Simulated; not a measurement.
```yaml
crystal:
  lattice:
    - [-5.01929, 5.03115, 5.05247]
    - [5.00144, -4.99497, 4.99846]
    - [5.07996, 5.05562, -5.01631]
  atoms:
    - { symbol: In, position: [0.49529, 0.99687, 0.99623] }
    - { symbol: Ga, position: [0.50838, 0.50481, 0.50604] }
    - { symbol: In, position: [0.00016, 0.50263, 0.99823] }
    - { symbol: In, position: [0.00065, 0.99490, 0.50138] }
    - { symbol: Ga, position: [0.71697, 0.46612, 0.25622] }
    - { symbol: In, position: [0.75490, 0.29348, 0.53719] }
    - { symbol: In, position: [0.25713, 0.22155, 0.97230] }
    - { symbol: In, position: [0.53089, 0.73658, 0.27918] }
    - { symbol: In, position: [0.96554, 0.25393, 0.22270] }
    - { symbol: In, position: [0.78471, 0.02664, 0.74854] }
    - { symbol: In, position: [0.74452, 0.77386, 0.02507] }
    - { symbol: In, position: [0.46859, 0.26330, 0.71966] }
    - { symbol: In, position: [0.24746, 0.71160, 0.46891] }
    - { symbol: Ga, position: [0.03325, 0.74594, 0.77823] }
    - { symbol: Ga, position: [0.27781, 0.53361, 0.74490] }
    - { symbol: In, position: [0.21943, 0.97223, 0.24956] }
    - { symbol: O, position: [0.52207, 0.25793, 0.97782] }
    - { symbol: O, position: [0.46394, 0.24586, 0.45479] }
    - { symbol: O, position: [0.26447, 0.99461, 0.03295] }
    - { symbol: O, position: [0.04909, 0.50389, 0.76391] }
    - { symbol: O, position: [0.22844, 0.28937, 0.73853] }
    - { symbol: O, position: [0.46825, 0.45444, 0.24999] }
    - { symbol: O, position: [0.72642, 0.23726, 0.27130] }
    - { symbol: O, position: [0.00096, 0.94898, 0.73246] }
    - { symbol: O, position: [0.76686, 0.70772, 0.25915] }
    - { symbol: O, position: [0.53772, 0.54408, 0.75420] }
    - { symbol: O, position: [0.72586, 0.99481, 0.95782] }
    - { symbol: O, position: [0.95161, 0.50904, 0.23784] }
    - { symbol: O, position: [0.53767, 0.75615, 0.54515] }
    - { symbol: O, position: [0.25302, 0.76535, 0.72683] }
    - { symbol: O, position: [0.95434, 0.72748, 0.97257] }
    - { symbol: O, position: [0.24433, 0.97083, 0.51391] }
    - { symbol: O, position: [0.78366, 0.56155, 0.54509] }
    - { symbol: O, position: [0.47524, 0.73929, 0.01757] }
    - { symbol: O, position: [0.04777, 0.27454, 0.01180] }
    - { symbol: O, position: [0.76129, 0.03126, 0.48702] }
    - { symbol: O, position: [0.23062, 0.45301, 0.47575] }
    - { symbol: O, position: [0.27268, 0.73521, 0.23160] }
    - { symbol: O, position: [0.00005, 0.03534, 0.26837] }
    - { symbol: O, position: [0.72796, 0.26394, 0.76922] }
```

The mixing enthalpy is taken against the end members in the bixbyite type (which need not be the stable form of Ga2O3), relaxed in the same cell and mesh.

Computed with PBE (plane waves to 420 eV, PAW). Spin–orbit coupling is left out; PBE gaps are too small against experiment. Its k-point mesh 3×3×3, Fermi–Dirac width 0.01 eV.

**Question.** Give the composition and order of this alloy cell, and its volume, bond lengths, mixing enthalpy and gap.

**Answer.** A 40-atom cell of (In,Ga)2O3 started in the bixbyite structure, site fractions In 0.750, Ga 0.250, short-range order 0.00 in the first shell of the mixed sites (0 is random, a negative value favours unlike neighbours), space group P1 at the end.
The volume per atom comes out as 12.78 Å³, the In–O bonds is 2.205 Å on average, from 2.114 to 2.314 (72) and the Ga–O bonds is 2.073 Å on average, from 1.980 to 2.216 (24). The mixing enthalpy per site of the mixed sublattice comes out as 65 meV and the departure of the mean lattice parameter from Vegard's line is under 0.15 %, inside the noise of the relaxations. The PBE gap over the mesh and listed points off it comes out as 1.03 eV.
